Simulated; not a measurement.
This concerns the formation energy of CaC16 (C2/m) from the elements. Reaction: Ca (fcc) + 16 C (graphite) → CaC16 (C2/m). A negative value means that the right-hand side lies lower. The value is per atom of the solid.

CaC16 (C2/m), 17 atoms in the cell; this is a structure built by hand that this text hasn't matched to a measured one, k-point mesh 8×8×5 on the run's own vectors.
```xyz
17
Lattice="-4.2989 2.4821 -0.0083 -4.2989 -2.4821 -0.0083 -1.4180 0.0000 7.7793" Properties=species:S:1:pos:R:3 pbc="T T T"
C      0.0130     0.0000    -0.0259
C     -1.4160     0.0000    -0.0050
C     -8.5951     0.0000     4.3884
C     -1.4262     0.0000     4.3768
C     -2.1301    -1.2378    -0.0288
C     -3.5675    -1.2375    -0.0336
C     -6.4394     1.2444     4.3925
C     -3.5778    -1.2376     4.3959
C     -2.1301     1.2378    -0.0288
C     -3.5675     1.2375    -0.0336
C     -6.4394    -1.2444     4.3925
C     -3.5778     1.2376     4.3959
C     -4.2819     0.0000    -0.0096
C     -5.7109     0.0000    -0.0380
C     -4.2920     0.0000     4.3723
C     -5.7212     0.0000     4.3931
Ca    -7.1540     0.0000     2.1753
```

Ca (fcc, Fm-3m), 1 atom in the cell, k-point mesh 18×18×18 on the run's own vectors. Conventional cell: a = b = c = 5.4370 Å, α = β = γ = 90.00°.

C (graphite, P6₃/mmc), 4 atoms in the cell, k-point mesh 18×18×6 on the run's own vectors. Conventional cell: a = b = 2.4650 Å, c = 6.7419 Å, α = β = 90.00°, γ = 120.00°.

All numbers come from an electronic-structure code, plane waves with PAW, the program's default PAW set, cutoff 420 eV, 500 eV for r2SCAN. The structures are at rest with PBE+D3(BJ); other levels are single points on them. Neutral cells; Fermi-Dirac smearing of at most 0.10 eV in the solids, energies taken to zero width. The lattices are those relaxed with PBE+D3(BJ), so at other levels the solids can be strained, which adds to the spread. Larger cells are relaxed on a coarser mesh till forces fall under 0.03 eV/Å, which some starts already meet. A dispersion term (D3(BJ), or D4 for r2SCAN) was computed beside these levels and is taken off wherever the name lacks it. Static lattices, no vibrational contributions. Cells are local rest points, mostly with their start's symmetry.

Task: Estimate the value that r2SCAN returns for this input.

Result: -0.02 eV/atom, for Ca (fcc) + 16 C (graphite) → CaC16 (C2/m).

Task: List the value at the remaining levels and say how far they part.

Result: 
| Level | value (eV/atom) | less r2SCAN |
|---|---|---|
| PBE | -0.01 | 0.01 |
| PBE+D3(BJ) | 0.01 | 0.03 |

The levels shown span 0.03 eV/atom, from r2SCAN (-0.02) to PBE+D3(BJ) (0.01).
